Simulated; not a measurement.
Consider a 16-atom cell of In(P,As,Sb) started in the zinc blende structure, site fractions P 0.125, As 0.500, Sb 0.375, short-range order -0.12 among the nearest mixed sites of the first mixed sublattice (0 is random, a negative value favours unlike neighbours), space group Cm at the end. Its relaxed geometry:

```yaml
crystal:
  lattice:
    - [0.00000, 6.32897, 6.32897]
    - [6.33820, -0.01020, 6.33917]
    - [6.32444, 6.32540, 0.00356]
  atoms:
    - { symbol: In, position: [0.98813, 0.01446, 0.99775] }
    - { symbol: In, position: [0.99501, 0.01372, 0.49626] }
    - { symbol: In, position: [0.00512, 0.48446, 0.00529] }
    - { symbol: In, position: [0.99058, 0.49049, 0.50937] }
    - { symbol: In, position: [0.49967, 0.01446, 0.99775] }
    - { symbol: In, position: [0.50163, 0.00442, 0.49232] }
    - { symbol: In, position: [0.51102, 0.48397, 0.99400] }
    - { symbol: In, position: [0.50956, 0.49049, 0.50937] }
    - { symbol: As, position: [0.12627, 0.12228, 0.12518] }
    - { symbol: As, position: [0.12469, 0.12515, 0.62518] }
    - { symbol: Sb, position: [0.12529, 0.62601, 0.12468] }
    - { symbol: Sb, position: [0.12499, 0.62636, 0.62365] }
    - { symbol: P, position: [0.62490, 0.12598, 0.12422] }
    - { symbol: As, position: [0.62497, 0.12515, 0.62518] }
    - { symbol: Sb, position: [0.62402, 0.62601, 0.12468] }
    - { symbol: As, position: [0.62414, 0.62658, 0.62515] }
```

The mixing enthalpy is taken against the end members in the zinc blende type, relaxed in the same cell and mesh.

Values marked by level come from PBE (plane waves to 420 eV, PAW); HSE06 (plane waves to 420 eV, PAW). Geometries and values that name no level are of the first. No spin–orbit coupling; with elements this heavy it can move edges by tenths of an eV. Its k-point mesh 4×4×4, Fermi–Dirac width 0.01 eV. HSE06 ran on meshes of its own (3×3×3); its edges and gaps are taken over the mesh and over extra points off it, mostly where PBE has its edges.

```
end member  weight  volume per atom (Å³)  PBE gap (eV)
----------  ------  --------------------  ------------
InP          0.125                 26.46          0.44
InAs         0.500                 29.65          0.00
InSb         0.375                 36.43          0.00
```

Work out the alloy's volume and bond lengths from the relaxed geometry above, and predict its mixing enthalpy and gap.


| Property | Result |
|---|---|
| volume per atom | 31.73 Å³ |
| As–In bonds (within 1.22 times the sum of covalent radii) | 2.711 Å on average, from 2.653 to 2.768 (16) |
| In–Sb bonds (within 1.22 times the sum of covalent radii) | 2.816 Å on average, from 2.788 to 2.846 (12) |
| In–P bonds (within 1.22 times the sum of covalent radii) | 2.656 Å on average, from 2.624 to 2.688 (4) |
| mixing enthalpy per site of the mixed sublattice | 63 meV |
| departure of the mean lattice parameter from Vegard's line | under 0.15 %, inside the noise of the relaxations |
| PBE gap over the mesh and listed points off it | closed or nearly so |
| HSE06 gap (3×3×3 mesh) | 0.04 eV |
